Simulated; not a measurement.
Base system: Rb in the bcc (W type) structure (space group Im-3m, No. 229; a = 5.5713 Å; relaxed with 0.1 eV smearing). Axes: x, y, z lie along the cube axes.

All numbers come from PBEsol, PAW, 420 eV (without spin-orbit coupling).

One thing is altered: the cell is compressed by 1.00 % along z with no lateral relaxation, atoms relaxed at fixed cell.

**Question.** What does the calculation give for the stress after the change?

**Answer.** The stress (xx, yy, zz, yz, xz, xy; compression positive) amounts to (0.028, 0.028, 0.034, 0.000, 0.000, 0.000) GPa.

**Question.** How does this affect the energy relative to the base?

**Answer.** The energy is nearly the same.

The cells carry an imposed strain or load. No phonon test of stability was made. The final runs are not spin-polarised.
